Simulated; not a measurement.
**Point defect Ge on the In site (broken-bond start) in zinc-blende InP**

Method: PBE, PAW (plane waves to 420 eV). Cell: 64 sites, 2×2×2; final energies on a 2×2×2 shifted mesh. Sites at the start: the In site; started 0.95 Å off site, one bond broken. Finite-size correction: monopole term and site-potential alignment. Dielectric constants: PBE linear response of the host. Host gap at this level: 0.44 eV. Finite-size and sampling errors can reach tenths of an eV here. Levels are measured in PBE's own, too narrow, gap. Spin–orbit coupling is left out, which matters for these heavy elements. Each state is the lowest found from its start.

In at least one state atoms left their starting sites on relaxation (a large move, or an atom on the emptied site), so the name describes the start.

Charges from +1 to −1 were run; one beyond them could lie lower near a band edge.

```tsv
charge	moment (μB)	largest move off a lattice site (Å)	image correction with alignment (eV)
+1	not spin-polarised	0.16	0.05
0*	1.0	0.13	–
−1†	not spin-polarised	1.39	0.16
```

* At this level the carrier isn't localised at the defect: at charge 0 electrons occupy the conduction band. Such a state is shallow or no state of the defect, and this cell gives it no level.

† Not settled in this cell, so no level is given: charge −1: level within 0.1 eV of a band edge or past it.

Flagged in the runs: a strain field that reaches the edge of the cell.
